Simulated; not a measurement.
# Effect of x(As) = 0.833, 9 atoms, R3 on ZrSe2

Start from ZrSe2 in the CdI2 type structure (space group P-3m1, No. 164; a = 3.735 Å, c = 6.032 Å; layered, stacked along the Cartesian z axis).

The other end (x = 1) is ZrAs$_{2}$ in the CdI2 type structure (space group P-3m1, No. 164; a hypothetical phase, not in the database extracts checked; layered): 18.91 Å³/atom, gap zero; this end may not be an ambient phase.

It is then changed as follows: As replaces 83.3 % of the Se, ordered in a cell of 9 atoms (starting symmetry R3) and fully relaxed.

Calculations: unnamed code, PBE-D3(BJ), PAW, cutoff 420 eV, without spin-orbit coupling. Γ-centred 9×9×9 mesh, Fermi–Dirac width 0.05 eV, for the changed cell.

| quantity | base | changed | shift |
|---|---|---|---|
| volume per atom | 24.29 Å³ | 20.54 Å³ | -3.75 Å³ |
| density | 5.68 g/cm³ | 6.53 g/cm³ | +0.856 g/cm³ |
| shortest interatomic distance | 2.684 Å | 2.631 Å | -0.053 Å |
| band gap | zero | zero | – |
| mixing energy (to 0.01 eV only: unlike meshes or grids) (against an end that may be hypothetical) | – | +0.05 eV/atom | – |
| deviation of the volume from the linear (Vegard-type) interpolation | – | +3.7 % | – |

Final structure:

```
CELL_PARAMETERS angstrom
      3.01040     1.73806     5.88791
     -3.01040     1.73806     5.88791
      0.00000    -3.47611     5.88791
ATOMIC_POSITIONS crystal
  Zr 0.99983 0.32527 0.66881
  Zr 0.66881 0.99983 0.32527
  Zr 0.32527 0.66881 0.99983
  As 0.11190 0.74011 0.46318
  As 0.74011 0.46318 0.11190
  As 0.46318 0.11190 0.74011
  As 0.56167 0.56167 0.56167
  Se 0.23545 0.23545 0.23545
  As 0.89378 0.89378 0.89378
```

Each cell is one ordered arrangement of few atoms, which overstates ordering effects compared with a random alloy. No phonon test of stability was made. All final runs are without spin polarisation. An odd electron count without spin: Zr3As5Se. Zr3As5Se and ZrAs2 have a high density of states at the Fermi level and may be magnetic at this level. Gaps under 0.05 eV, about the width of the smearing, are given as zero. The zero or small gap of ZrSe2 can change with the level of theory.
